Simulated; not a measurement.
A structure of germanene on germanene on germanene (facing atoms over hollows or bridges; germanene a predicted or substrate-bound sheet, here free) off equilibrium:

```
CELL_PARAMETERS angstrom
      4.02076     0.00000     0.00000
     -2.01038     3.48208     0.00000
      0.00000     0.00000    26.74000
ATOMIC_POSITIONS crystal
  Ge 0.33333 0.66667 0.33657
  Ge 0.66667 0.33333 0.36200
  Ge 0.33333 0.66667 0.48728
  Ge 0.66667 0.33333 0.51272
  Ge 0.33333 0.66667 0.63800
  Ge 0.66667 0.33333 0.66343
```

Level of theory: PBE+D3(BJ) (plane waves to 420 eV, PAW). No spin–orbit coupling. Its k-point mesh 12×12×1, Fermi–Dirac width 0.05 eV. A dipole correction is on.

What forces act on the atoms (eV/Å, in the order given)?


```json
[
 {"atom": "Ge1", "Fx": "0.000", "Fy": "0.000", "Fz": "-0.068"},
 {"atom": "Ge2", "Fx": "0.000", "Fy": "0.000", "Fz": "0.303"},
 {"atom": "Ge3", "Fx": "0.000", "Fy": "0.000", "Fz": "-0.316"},
 {"atom": "Ge4", "Fx": "0.000", "Fy": "0.000", "Fz": "0.316"},
 {"atom": "Ge5", "Fx": "0.000", "Fy": "0.000", "Fz": "-0.303"},
 {"atom": "Ge6", "Fx": "0.000", "Fy": "0.000", "Fz": "0.068"}
]
```
